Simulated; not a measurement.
The reference is an 18-atom supercell of Al$_{2}$Cu (space group I4/mcm, No. 140; a = 6.060 Å, c = 4.875 Å) at its relaxed geometry.

All numbers come from plane-wave PAW DFT at the PBE level (unnamed code 420 eV), scalar-relativistic without spin-orbit coupling.

Before the change:

Mean distance from the defect site to its nearest host atoms: 2.44 Å
Pressure: 0.0 GPa

Perturbation: one Cu atom is replaced by Ga, atoms relaxed at fixed cell, starting from a slightly rattled geometry.

### Question
What does the calculation give for the mean distance from the defect site to its nearest host atoms and pressure after the change?

### Answer
The mean distance from the defect site to its nearest host atoms drops by 0.035 Å to 2.40 Å; the pressure goes from zero to 2.7 GPa.

The cell is small, so the values are those of an ordered compound at a high defect concentration; dilute-limit values will differ. All final runs are without spin polarisation. The defect cell is not spin-polarised.
